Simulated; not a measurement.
TiO2: pressure series

The parent structure is TiO2 (space group Pbcn, No. 60; a = 4.5376 Å, b = 5.4950 Å, c = 4.8791 Å).

Cell and atoms are relaxed at each pressure.

Method: PBEsol/PAW, without spin-orbit coupling.

Notes on the quantities. band gap:  (an upper bound: an edge found on the path is not a true extremum); enthalpy: H = E + PV relative to the base's energy.

```csv
variant,band gap,enthalpy,density,shortest interatomic distance
base,2.66 eV,–,4.36 g/cm³,1.867 Å
P = −2 GPa,2.64 eV,-0.13 eV/atom,4.32 g/cm³,1.870 Å
P = −1 GPa,2.65 eV,-0.06 eV/atom,4.34 g/cm³,1.869 Å
P = 0.3 GPa,2.66 eV,+0.02 eV/atom,4.37 g/cm³,1.867 Å
P = 0.7 GPa,2.67 eV,+0.04 eV/atom,4.37 g/cm³,1.866 Å
P = 1.5 GPa,2.68 eV,+0.09 eV/atom,4.39 g/cm³,1.864 Å
P = 3 GPa,2.70 eV,+0.19 eV/atom,4.42 g/cm³,1.862 Å
P = 5 GPa,2.73 eV,+0.31 eV/atom,4.46 g/cm³,1.858 Å
P = 7.5 GPa,2.76 eV,+0.47 eV/atom,4.50 g/cm³,1.854 Å
P = 10 GPa,2.79 eV,+0.62 eV/atom,4.54 g/cm³,1.850 Å
```

Relaxations can't break the symmetry they start with, and stability was not tested. No spin polarisation for TiO2.
